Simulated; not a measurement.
Starting structure for the (0001) surface of WC-type MoN in its 1x1 cell (cut with top plane Mo, bottom plane N), outermost plane spacing 1.43 Å in the ideal cut.

```yaml
crystal:
  lattice:
    - [2.87158, 0.00000, 0.00000]
    - [-1.43579, 2.48686, 0.00000]
    - [0.00000, 0.00000, 32.00000]
  atoms:
    - { symbol: N, position: [0.33333, 0.66667, 0.25503] }
    - { symbol: Mo, position: [0.00000, 0.00000, 0.29957] }
    - { symbol: N, position: [0.33333, 0.66667, 0.34411] }
    - { symbol: Mo, position: [0.00000, 0.00000, 0.38865] }
    - { symbol: N, position: [0.33333, 0.66667, 0.43319] }
    - { symbol: Mo, position: [0.00000, 0.00000, 0.47773] }
    - { symbol: N, position: [0.33333, 0.66667, 0.52227] }
    - { symbol: Mo, position: [0.00000, 0.00000, 0.56681] }
    - { symbol: N, position: [0.33333, 0.66667, 0.61135] }
    - { symbol: Mo, position: [0.00000, 0.00000, 0.65589] }
    - { symbol: N, position: [0.33333, 0.66667, 0.70043] }
    - { symbol: Mo, position: [0.00000, 0.00000, 0.74497] }
```

Computed with PBE (plane waves to 420 eV, PAW).

Model: 12-atom slab, Mo6N6, 15.7 Å thick at the start, 15x15x1 mesh, Fermi-Dirac 0.1 eV, dipole correction, all atoms relaxed; held to the start's symmetry, so lower structures may exist; no spin, no spin-orbit, no U.

### Question
Which atoms move most when this structure relaxes, how far, and what energy is gained?

### Answer
the energy falls by 0.80 eV. Moves over a fifth of the largest (Å, atoms counted from 1):

```tsv
atom	Δx	Δy	Δz
N1	0.00	0.00	0.26
Mo12	0.00	0.00	-0.09
Mo2	0.00	0.00	-0.05
```

Path of the relaxation:

```json
[
 {"step": "1", "E − E_final (eV)": "0.797", "largest force component (eV/Å)": "4.349"},
 {"step": "2", "E − E_final (eV)": "0.045", "largest force component (eV/Å)": "0.916"},
 {"step": "3", "E − E_final (eV)": "0.007", "largest force component (eV/Å)": "0.220"},
 {"step": "4", "E − E_final (eV)": "0.004", "largest force component (eV/Å)": "0.192"},
 {"step": "5", "E − E_final (eV)": "0.001", "largest force component (eV/Å)": "0.082"},
 {"step": "6", "E − E_final (eV)": "0.000", "largest force component (eV/Å)": "0.015"},
 {"step": "7", "E − E_final (eV)": "0.000", "largest force component (eV/Å)": "0.015"}
]
```
